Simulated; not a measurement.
Base system: MgF2 in the rutile structure (space group P4_2/mnm, No. 136).

```
MgF2
1.0
    4.63885     0.00000     0.00000
    0.00000     4.63885     0.00000
    0.00000     0.00000     3.06236
Mg F
2 4
Direct
  0.50000   0.50000   0.50000
  0.00000   0.00000   0.00000
  0.80339   0.19661   0.50000
  0.19661   0.80339   0.50000
  0.30339   0.30339   0.00000
  0.69661   0.69661   0.00000
```

Cartesian axes are those of the cell as printed.

Calculations: PBEsol (PAW; 420 eV plane waves; scalar-relativistic without spin-orbit coupling).

For the base:

| Property | Value |
|---|---|
| Band gap | 6.89 eV |

It is then changed as follows: tensile biaxial strain of 1.94 % in the plane normal to [001], as in epitaxy on a mismatched substrate; the out-of-plane cell vector and the atoms relax.

Q: How does this affect the electron mass?

A: The electron mass comes out as 0.52 mₑ (at Γ).

Q: Predict the new in-plane stress.

A: The mean in-plane stress (compression positive) is -3.3 GPa.

Q: Estimate the effect on the out-of-plane strain.

A: The out-of-plane strain comes out as -1.14 %.

Q: Estimate the effect on the band gap.

A: The band gap drops by 0.14 eV, from 6.89 eV to 6.75 eV.

Masses are band curvatures over ±0.01 Å⁻¹ around the edge. No phonon test of stability was made. The base started in Pnnm and relaxed to P4_2/mnm at this level.
